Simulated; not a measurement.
**What uniaxial strain ε_zz = −4.68 % does to SnS2**

Consider SnS2 in the CdI2 type structure (space group P-3m1, No. 164; a = 3.661 Å, c = 5.964 Å; layered, stacked along the Cartesian z axis). Axes: x lies along a and z along c of the hexagonal cell.

Now apply this change: uniaxial strain ε_zz = −4.68 %, all other strain components held at zero, atoms relaxed at fixed cell.

Computed with Kohn–Sham DFT with the r2SCAN+rVV10 functional, run with PAW and 500 eV plane waves, spin-orbit coupling left out. Γ-centred 10×10×6 mesh, Fermi–Dirac width 0.05 eV.

```csv
quantity,base,changed,shift
volume per atom,23.07 Å³,21.99 Å³,-1.08 Å³
energy relative to the base (free energy F),0 meV/atom,+5.6 meV/atom,+5.6 meV/atom
"pressure (mean of the normal stresses, compression positive)",0.00 GPa,1.14 GPa,+1.14 GPa
band gap,1.76 eV,1.48 eV,-0.28 eV
gap character,"indirect, Γ → L–M (33 % along)","indirect, Γ → k = (0, 0.400, 1/3) in the run's primitive reciprocal basis",–
smallest direct gap,2.23 eV,2.06 eV,-0.17 eV
width of the top valence band,1.31 eV,1.82 eV,+0.516 eV
electron mass,–,"0.23 mₑ along x, 0.74 mₑ along y, 0.42 mₑ along z (off the special points)",–
"valence-band top at Γ (three highest levels, from the VBM)",–,"0.00, -0.74, -0.74 eV",–
largest internal atomic displacement,–,0.060 Å,–
"stress (xx, yy, zz, yz, xz, xy; compression positive)",–,"(0.80, 0.80, 1.84, 0.00, 0.00, 0.00) GPa",–
```

Cost of the whole job for the changed cell (relaxation, final SCF and bands): around 100 core-seconds (rough).

Masses are band curvatures over ±0.01 Å⁻¹ around the edge. Stability against distortions was not tested.
